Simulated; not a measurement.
**Effect of O interstitial (started 1.73 Å from the nearest host atom), symmetric start on TiO2**

Start from a 12-atom supercell of TiO₂ in the rutile structure (space group P4_2/mnm, No. 136; a = 4.597 Å, c = 2.954 Å) at its relaxed geometry.

Modification: a neutral O interstitial (started 1.73 Å from the nearest host atom), symmetric start, atoms relaxed at fixed cell.

Computed with r2SCAN, without spin-orbit coupling. Settings: 6×6×6 k-points, 0.01 eV Fermi–Dirac smearing.

```json
[
 {"quantity": "pressure", "base": "0.0 GPa", "changed": "9.3 GPa", "shift": "+9.3 GPa"},
 {"quantity": "largest displacement of a host atom from its site in the perfect cell", "base": "–", "changed": "0.27 Å", "shift": "–"},
 {"quantity": "final site of the added atom", "base": "–", "changed": "2 O at 1.76 Å and 6 Ti at 2.12–2.91 Å", "shift": "–"}
]
```

Cost of the whole job for the changed cell (relaxation, final SCF and bands): around 40 core-minutes (rough).

Rutile TiO₂ itself is non-magnetic; other spin states of the defect cell were not ruled out. The cell is small, so the values are those of an ordered compound at a high defect concentration; dilute-limit values will differ. The defect started on the symmetric site and kept its symmetry, so it may sit on a saddle. Seeded moments were not kept for O interstitial (started 1.73 Å from the nearest host atom). Spin-polarised in the final run: O interstitial (started 1.73 Å from the nearest host atom); the other runs are not. The defect cell was allowed to spin-polarise but ends non-magnetic (0.0 μB).
